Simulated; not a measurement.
InSb, response to strain

Start from InSb in the zinc blende structure (space group F-43m, No. 216).

```
CELL_PARAMETERS angstrom
      0.00000     3.22485     3.22485
      3.22485     0.00000     3.22485
      3.22485     3.22485     0.00000
ATOMIC_POSITIONS crystal
  In 0.00000 0.00000 0.00000
  Sb 0.25000 0.25000 0.25000
```

Cartesian axes are those of the cell as printed.

Strains are applied to the cell and any free atomic positions relax; under biaxial strain the out-of-plane vector relaxes too.

All numbers come from plane-wave PAW DFT at the LDA level (unnamed code 420 eV), spin-orbit coupling left out.

Candidates:
(a) biaxial strain −1.25 %, plane normal [111], relaxed out of plane
(b) biaxial strain +0.83 %, plane normal [111], relaxed out of plane
(c) biaxial strain −2.50 %, plane normal [111], relaxed out of plane

Notes on the quantities. energy relative to the base: free energy F.

Task: Order them by energy relative to the base, lowest first.

Result: (b) biaxial strain +0.83 %, plane normal [111], relaxed out of plane (+1.4 meV/atom), (a) biaxial strain −1.25 %, plane normal [111], relaxed out of plane (+3.2 meV/atom), (c) biaxial strain −2.50 %, plane normal [111], relaxed out of plane (+13 meV/atom)

No phonon test of stability was made. The final runs are not spin-polarised.
